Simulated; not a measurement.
Consider InAs in the zinc blende structure (space group F-43m, No. 216; a = 6.026 Å). Axes: x, y, z lie along the cube axes.

Computed with LDA, scalar-relativistic without spin-orbit coupling.

It is then changed as follows: biaxial strain +0.83 %, plane normal [111], relaxed out of plane (Cartesian); in-plane vectors clamped, the third vector and the atoms free.

Problem. How does this affect the valley order and energy relative to the base?

Solution. The valley order (the lowest conduction-band minima on the path, energy above the VBM, named in the base's zone) comes out as Γ 0.02 eV; L along [111] 0.64 eV; L along [1-1-1] 0.79 eV; X along [001] 1.38 eV; the energy grows by 1.4 meV/atom. The Γ value is no true conduction valley: LDA wrongly makes unstrained InAs gapless, with the s-like conduction level below the p-like valence top at Γ. The strain splits that p-like top, and the 0.02 eV level is its upper, empty part. Real InAs is a semiconductor with an s-like conduction minimum at Γ.

No phonon test of stability was made. The final runs are not spin-polarised.
